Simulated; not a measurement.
## GeH3 on the (111) surface of germanium (H on every top atom; a constructed slab, bottom: 1 H on 1 bottom sites), one in a cell of 57 Å², started at the site 'top H'

All values below come from PBE (plane waves to 420 eV, PAW).

Slab: 44 atoms, 13.8 Å thick at the start with caps and adatoms under the adsorbate (thin: gaps and levels are the slab's own); k 3x3x1, smearing 0.01 eV, dipole-corrected; 20 atoms held, the rest relaxed; start symmetry kept, larger cells not searched; spin-polarised, ending with about 1.0 μB a cell, a value that depends on the mesh; orders that need a larger cell were not tried, no spin-orbit, no U, no dispersion correction. The slab shows no gap on its mesh. At the end no host atom lies within bonding distance. In PBE it is, or lies within 0.03 eV of, the lowest of the starts that converged.

```
Item                                                                                                                                                                                                 Value
-------------------------------------------------------------------------------------------------------------------  -------------------------------------------------------------------------------------
energy of the end state, in which the adsorbate took H from the surface and left as H4Ge, against GeH4(g) − ½ H2(g)                                                                                0.68 eV
work function of the top face                                                                                                                                                                      4.43 eV
change of the step from the bottom to the top vacuum level, against the clean slab                                                                                                                0.072 eV
energy released by relaxation                                                                                                                                                                      0.84 eV
height of the binding atom over the mean of the host atoms within 0.3 Å of the top one                                                                                                             3.112 Å
largest move of a host atom                                                                                                                                                                         1.56 Å
caution                                                                                                              the largest move is that of the H atom which the adsorbate took, not a reconstruction; the energy is that of taking H off the surface
cost                                                                                                                                                                               roughly 50 core-minutes
```

A negative adsorption energy means that the adsorbate is more stable on the surface than in its reference.
